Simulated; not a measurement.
Adsorption energy and surface dipole of Cl on the 1x1 (100) surface of rock-salt ZrC (cut with top plane C + Zr), one in a 2x2 cell, started at the site 'hollow C-C-Zr-Zr', worked from the runs' numbers; total energies count from the potentials' own zero.

Host crystal: rock-salt ZrC, a metal or without a clear band gap (PBE).

All values below come from PBE (plane waves to 420 eV, PAW).

Model: 33-atom slab, 7.0 Å thick at the start under the adsorbate (thin: gaps and levels are the slab's own), 4x4x1 mesh, Fermi-Dirac 0.1 eV, dipole correction, 16 atoms held, the rest relaxed; symmetry of the start imposed; no spin, no spin-orbit, no U, no dispersion correction. At the end it is bonded to 2 Zr. In PBE this state lies 0.04 eV over the lowest of the starts that converged ('bridge C-Zr (span 2.4 Å)').

```json
[
 {"quantity": "slab with the adsorbate", "value": "-72055.841 eV"},
 {"quantity": "clean slab, same cell and mesh", "value": "-70974.958 eV"},
 {"quantity": "reference, ½ Cl2(g)", "value": "-1079.444 eV"},
 {"quantity": "area of the cell", "value": "44.35 Å²"},
 {"quantity": "change of the step from the bottom to the top vacuum level", "value": "1.285 eV"}
]
```

Question: What is the adsorption energy against this reference?

Answer: E(slab + adsorbate) − E(slab) − E(reference) = -1.44 eV, so in this state the adsorbate is more stable than in the reference, at a coverage of 2.25 a nm².

Question: What dipole does adsorption add to the slab along the outward normal (Helmholtz relation, ε₀ = 0.005526 e/(V·Å))?

Answer: p = −ε₀·A·ΔV = -0.315 e·Å = -1.51 D; its negative end points to the vacuum, which raises the vacuum level.
